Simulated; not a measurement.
Unnamed-code run on InN (P6_3mc, 4 atoms in the cell): self-consistent single point.

Level of theory: LDA (PW92), default PAW files made with PBE (plane waves; the unnamed code).

```
CELL_PARAMETERS angstrom
      3.55879     0.00000     0.00000
     -1.77939     3.08200     0.00000
      0.00000     0.00000     5.74575
ATOMIC_POSITIONS crystal
  In 0.66667 0.33333 0.50048
  In 0.33333 0.66667 0.00048
  N  0.66667 0.33333 0.87952
  N  0.33333 0.66667 0.37952
```

Reference input (self-consistent single point, DFT, PBE, plane waves, default PAW files): kpoints.mp_grid.grid = 7 7 4; hamiltonian.xc = pbe; hamiltonian.pseudopotentials = {kind: paw} (the program's default PAW files); scf.occupations.method = fermi_dirac; scf.occupations.width = 0.1 eV. This run's input differs from it in these lines:

Unnamed-code input:
```diff
@@ -14,3 +14,3 @@
 hamiltonian:
-  xc: pbe
+  xc: lda
   pseudopotentials:
```

The program printed (abridged):

```
SCF iter   1: F=—  HF=-11662.092383 eV  |F-HF|=—  |Δ(HF+E_count)|=         —  Δρ=1.64e-2  dr2=1.82e-1  ethr=1.77e-3  ⟨swp⟩=5.8  Hψ=2310  notcnv=0
all-band conjugate gradients solve this SCF's bands
preconditioner: auto → Resta (q_TF=auto, 2.485 Å⁻¹)
SCF iter   2: F=—  HF=-11662.044815 eV  |F-HF|=—  |Δ(HF+E_count)|=   4.76e-2  Δρ=4.83e-3  dr2=7.50e-3  ethr=5.05e-4  ⟨swp⟩=2.2  Hψ=939  notcnv=0
SCF iter   3: F=—  HF=-11662.042296 eV  |F-HF|=—  |Δ(HF+E_count)|=   2.52e-3  Δρ=1.89e-3  dr2=1.68e-3  ethr=2.08e-5  ⟨swp⟩=2.3  Hψ=971  notcnv=0
SCF iter   4: F=—  HF=-11662.041726 eV  |F-HF|=—  |Δ(HF+E_count)|=   5.70e-4  Δρ=4.24e-4  dr2=9.62e-5  ethr=4.65e-6  ⟨swp⟩=2.0  Hψ=925  notcnv=0
SCF iter   5: F=—  HF=-11662.041716 eV  |F-HF|=—  |Δ(HF+E_count)|=   9.80e-6  Δρ=8.37e-5  dr2=4.34e-6  ethr=2.67e-7  ⟨swp⟩=1.0  Hψ=528  notcnv=0
SCF iter   6: F=-11662.041717 eV  HF=-11662.041717 eV  |F-HF|=7.02e-9  |Δ(HF+E_count)|=   1.08e-6  Δρ=1.27e-5  dr2=8.96e-8  ethr=2.78e-10  ⟨swp⟩=3.2  Hψ=2243  notcnv=0
SCF 1 converged in 6 iterations: F = -11662.041717 eV  dr2 = 8.96e-8
Free energy (F): -11662.041717 eV
Internal energy: -11662.037442 eV  (E = F + TS)
E sigma→0 (E₀):  -11662.039580 eV
Entropy (-TS):   -0.004275 eV (-1.069 meV/atom)
Fermi energy:    9.071764 eV
--- Forces (eV/Å), atoms counted from 1 ---
  atom   1  In    -0.00000000    -0.00000000     0.00951314
  atom   2  In     0.00000000     0.00000000     0.00951314
  atom   3  N      0.00000000     0.00000000    -0.00952413
  atom   4  N     -0.00000000    -0.00000000    -0.00952413
--- Stress (GPa, compression-positive) ---
       -6.081848       0.000000      -0.000000
       -0.000000      -6.081848       0.000000
       -0.000000       0.000000      -5.837206
  P = ⅓ Tr σ = -6.0003 GPa (-60.003 kbar)
  The stress holds the Pulay correction. Without it, at fixed plane waves, as pw.x and ABINIT print it: P = -6.4487 GPa
```

The run converged in 6 iterations. Against the reference run the pressure goes from 2.51 to -6.00 GPa and the largest force goes from 0.002 to 0.010 eV/Å.

The starting cell comes from a database of computed structures (which also holds hypothetical and non-ambient phases and stackings), without a prior relaxation at this level. Its lattice was rescaled by a random factor within 2.5 % of one. With a pressure of about -6 GPa the cell is away from its equilibrium volume at this level. The unnamed code's pressure includes its estimate of the finite-basis (Pulay) stress. The run gives no clean gap (levels at the Fermi energy touch, overlap or are partly filled at this smearing), which alone does not show that the compound is a metal.
